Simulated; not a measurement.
wurtzite AlAs, (0001) cell, strained to GaAs -2.0% (AlAs held in this type, which need not be the stable form; held in plane at the lattice of GaAs strained by -2 %): strain -1.82 and -1.82 % in plane, +0.86 % along the normal after relaxing.

```yaml
crystal:
  lattice:
    - [3.96859, 0.00000, 0.00000]
    - [-1.98430, 3.43690, 0.00000]
    - [0.00000, 0.00000, 6.69881]
  atoms:
    - { symbol: Al, position: [0.33333, 0.66667, 0.00272] }
    - { symbol: As, position: [0.33333, 0.66667, 0.37328] }
    - { symbol: Al, position: [0.66667, 0.33333, 0.50272] }
    - { symbol: As, position: [0.66667, 0.33333, 0.87328] }
```

Levels used, each named beside its values: PBE (plane waves to 420 eV, PAW); HSE06 (plane waves to 420 eV, PAW); HSE06 with spin-orbit coupling (plane waves to 420 eV, PAW). Geometries and values that name no level are of the first. Values not marked SOC have no spin–orbit coupling; PBE gaps are too small against experiment. Its k-point mesh 6×6×3, Fermi–Dirac width 0.01 eV. HSE06 ran on meshes of its own (6×6×3); its edges and gaps are taken over the mesh and over extra points off it, mostly where PBE has its edges.

All levels ran on one geometry.

```json
[
 {"level": "HSE06", "mesh": "6×6×3", "gap (eV)": "2.24", "valence edge over the mean potential (eV)": "0.95", "conduction edge (eV)": "3.19"},
 {"level": "HSE06+SOC", "mesh": "6×6×3", "gap (eV)": "2.13", "valence edge over the mean potential (eV)": "1.06", "conduction edge (eV)": "3.19"}
]
```
